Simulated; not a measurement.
The parent structure is MoS₂ in the 2H-MoS2 type structure (space group P6_3/mmc, No. 194; a = 3.1090 Å, c = 11.7088 Å; layered, stacked along the Cartesian z axis).

One thing is altered: a negative pressure, −1 GPa.

Levels (PAW): PBEsol-D3(BJ) (420 eV, no SOC); r2SCAN (500 eV, scalar-relativistic without spin-orbit coupling); HSE06 (420 eV, no SOC).

At the geometry relaxed with PBEsol-D3(BJ), these levels gave the following band gaps, from smallest to largest: (a) 0.60 eV, (b) 0.75 eV, (c) 1.17 eV.

### Question
Match each gap to its level.

### Answer
(a) PBEsol-D3(BJ); (b) r2SCAN; (c) HSE06.

Single points use the geometry relaxed with PBEsol-D3(BJ). The hybrid gap comes from the SCF mesh plus the semilocal run's edge points and a few special points and is an upper bound. Load acts through the strain it causes; cell and atoms are relaxed under it. Whether these cells are dynamically stable was not tested.
